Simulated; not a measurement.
Pt (Fm-3m), the program with PBEsol, DFPT electron-phonon coupling, linearised Boltzmann equation: Condition of this run: hydrostatic pressure 30 GPa (the target of the relaxation). phonon-limited resistivity 4.91 μΩ·cm at 300 K, 6.59 μΩ·cm at 400 K, current-weighted mean free path 8.7 nm, Drude plasma energy 9.82 eV.

### Question
Estimate the resistivity of a 80 nm square wire with diffuse walls from ρ ≈ ρ₀(1 + 3ℓ/4d).

### Answer
1 + 0.75 × 8.7/80 = 1.08, so ρ ≈ 5.31 μΩ·cm and a line 1 μm long has 8.30 Ω. The formula is the free-electron limit for d well above ℓ; grain boundaries add to it.

### Question
Estimate the electronic thermal conductivity at 300 K by the Wiedemann-Franz law (L₀ = 2.44×10⁻⁸ W·Ω/K²).

### Answer
L₀T/ρ = 2.44×10⁻⁸ × 300/(4.91×10⁻⁸) = 149 W/(m·K). Inelastic scattering puts the true Lorenz number somewhat under L₀ near and below the Debye temperature.

### Question
What temperature coefficient of resistance follows, and how does it compare with 1/T?

### Answer
(ρ₄₀₀ − ρ₃₀₀)/(100 K × ρ₃₀₀) = 3.42×10⁻³ K⁻¹, against 1/T = 3.33×10⁻³ K⁻¹ for a resistivity proportional to T. Impurities would add a constant and lower it.

A metal at this level (no band gap). Only scattering by harmonic phonons is included (no impurities, grain boundaries, electron-electron scattering or thermal expansion). Spin-orbit coupling is left out, which matters with elements this heavy. Halving the electron mesh (36x36x36) moves the resistivity by up to 4 % at 300 K, the mean free path by up to 4 %. Smearing 0.20 eV; phonons on a 6x6x6 q mesh, which this run doesn't test.
